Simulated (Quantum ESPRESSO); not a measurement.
Output of a Quantum ESPRESSO run (abridged):

```
     Message from routine setup:
     using ibrav=0 with symmetry is DISCOURAGED, use correct ibrav instead
     G-vector sticks info
     --------------------
     sticks:   dense  smooth     PW     G-vecs:    dense   smooth      PW
     Sum         439     439    151                 6081     6081    1139

     bravais-lattice index     =            0
     lattice parameter (alat)  =       5.1574  a.u.
     unit-cell volume          =      97.0025 (a.u.)^3
     number of atoms/cell      =            1
     number of atomic types    =            1
     number of electrons       =        18.00
     number of Kohn-Sham states=           13
     kinetic-energy cutoff     =      60.0000  Ry
     charge density cutoff     =     240.0000  Ry
     scf convergence threshold =      1.0E-11
     mixing beta               =       0.7000
     number of iterations used =            8  plain     mixing
     Exchange-correlation= PBE
                           (   1   4   3   4   0   0   0)

     crystal axes: (cart. coord. in units of alat)
               a(1) = (   0.000000   0.707107   0.707107 )
               a(2) = (   0.707107   0.000000   0.707107 )
               a(3) = (   0.707107   0.707107   0.000000 )

     reciprocal axes: (cart. coord. in units 2 pi/alat)
               b(1) = ( -0.707107  0.707107  0.707107 )
               b(2) = (  0.707107 -0.707107  0.707107 )
               b(3) = (  0.707107  0.707107 -0.707107 )

     ./Pd_ONCV_PBE-1.0.oncvpsp.upf
     Pseudo is Norm-conserving, Zval = 18.0
     Using radial grid of 1410 points,  6 beta functions with:

     atomic species   valence    mass     pseudopotential
     Pd               18.00   106.42000     Pd( 1.00)

     48 Sym. Ops., with inversion, found

   Cartesian axes

     site n.     atom                  positions (alat units)
         1        Pd     tau(   1) = (   0.0000000   0.0000000   0.0000000  )

     number of k points=   120  Gaussian smearing, width (Ry)=  0.0100

     Number of k-points >= 100: set verbosity='high' to print them.

     Dense  grid:     6081 G-vectors     FFT dimensions: (  25,  25,  25)

     Initial potential from superposition of free atoms

     starting charge      17.9996, renormalised to      18.0000

     Self-consistent Calculation

     iteration #  1     ecut=    60.00 Ry     beta= 0.70
     Davidson diagonalization with overlap
     ethr =  1.00E-02,  avg # of iterations =  3.9

     Threshold (ethr) on eigenvalues was too large:
     Diagonalizing with lowered threshold

     Davidson diagonalization with overlap
     ethr =  6.25E-05,  avg # of iterations =  2.4

     total energy              =    -253.20176076 Ry
     estimated scf accuracy    <       0.01085327 Ry

     iteration #  2     ecut=    60.00 Ry     beta= 0.70
     Davidson diagonalization with overlap
     ethr =  6.03E-05,  avg # of iterations =  2.0

     total energy              =    -253.20390919 Ry
     estimated scf accuracy    <       0.00485070 Ry

     iteration #  3     ecut=    60.00 Ry     beta= 0.70
     Davidson diagonalization with overlap
     ethr =  2.69E-05,  avg # of iterations =  2.0

     total energy              =    -253.20500946 Ry
     estimated scf accuracy    <       0.00008215 Ry

   [... 4 blocks of this kind left out ...]

     iteration #  8     ecut=    60.00 Ry     beta= 0.70
     Davidson diagonalization with overlap
     ethr =  4.95E-13,  avg # of iterations =  2.0

     total energy              =    -253.20502168 Ry
     estimated scf accuracy    <          8.1E-11 Ry

     iteration #  9     ecut=    60.00 Ry     beta= 0.70
     Davidson diagonalization with overlap
     ethr =  4.48E-13,  avg # of iterations =  2.0

     End of self-consistent calculation

     Number of k-points >= 100: set verbosity='high' to print the bands.

     the Fermi energy is    20.7960 ev

!    total energy              =    -253.20502168 Ry
     estimated scf accuracy    <          4.3E-14 Ry
     smearing contrib. (-TS)   =      -0.00140068 Ry
     internal energy E=F+TS    =    -253.20362100 Ry

     The total energy is F=E-TS. E is the sum of the following terms:
     one-electron contribution =     -72.92053890 Ry
     hartree contribution      =      48.23926776 Ry
     xc contribution           =     -24.85397660 Ry
     ewald contribution        =    -203.66837325 Ry

     convergence has been achieved in   9 iterations

     Forces acting on atoms (cartesian axes, Ry/au):

     atom    1 type  1   force =     0.00000000    0.00000000    0.00000000

     Total force =     0.000000     Total SCF correction =     0.000000

          total   stress  (Ry/bohr**3)                   (kbar)     P=      125.23
   0.00085128   0.00000000  -0.00000000          125.23        0.00       -0.00
   0.00000000   0.00085128  -0.00000000            0.00      125.23       -0.00
  -0.00000000  -0.00000000   0.00085128           -0.00       -0.00      125.23

   JOB DONE.
```

### Question
Write an input that gives this output.

### Answer
Other spellings and defaults could give the same log, and not every line can be read from it. The input that was run (DFT, PBE, plane waves, SSSP 1.1.2 efficiency (PBE) pseudopotentials):

```fortran
&control
    calculation = 'scf'
    outdir = './tmp'
    pseudo_dir = './'
    tprnfor = .true.
    tstress = .true.
/
&system
    ibrav = 0
    nat = 1
    ntyp = 1
    ecutwfc = 60
    occupations = 'smearing'
    smearing = 'gaussian'
    degauss = 0.0099958
/
&electrons
    conv_thr = 1.0e-11
/
ATOMIC_SPECIES
Pd   106.4200  Pd_ONCV_PBE-1.0.oncvpsp.upf
ATOMIC_POSITIONS crystal
Pd    0.000000000    0.000000000    0.000000000
K_POINTS automatic
15 15 15  0 0 0
CELL_PARAMETERS angstrom
   0.000000000     1.929829000     1.929829000
   1.929829000     0.000000000     1.929829000
   1.929829000     1.929829000     0.000000000
```

The starting cell has typed, rounded lattice constants, without a prior relaxation at this level. Its lattice was rescaled by a random factor within 2.5 % of one. Spin polarisation is off. With a pressure of about 13 GPa the cell is away from its equilibrium volume at this level.
